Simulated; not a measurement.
Base system: C in the diamond structure (space group Fd-3m, No. 227; a = 3.572 Å). Axes: x, y, z lie along the cube axes.

Computed with PBE, no SOC.

Before the change:

| Quantity | Value |
|---|---|
| Valence-band top at Γ | 0.00, 0.00, 0.00 eV |
| Smallest direct gap | 5.58 eV |

One thing is altered: tensile biaxial strain of 2.00 % in the plane normal to [001], as in epitaxy on a mismatched substrate; the out-of-plane cell vector and the atoms relax.

### Question
What does the calculation give for the valence-band top at Γ, out-of-plane strain, in-plane stress, smallest direct gap and hole mass after the change?

### Answer
The valence-band top at Γ (three highest levels, from the VBM) goes from 0.00, 0.00, 0.00 eV to 0.00, -0.35, -0.35 eV; the out-of-plane strain amounts to -0.46 %; the mean in-plane stress (compression positive) is -21.2 GPa; the smallest direct gap drops by 0.52 eV to 5.06 eV; the hole mass amounts to 0.52 mₑ out of plane, 0.28 mₑ in plane (at Γ).

Effective masses come from finite differences of ±0.01 Å⁻¹. Stability against distortions was not tested.
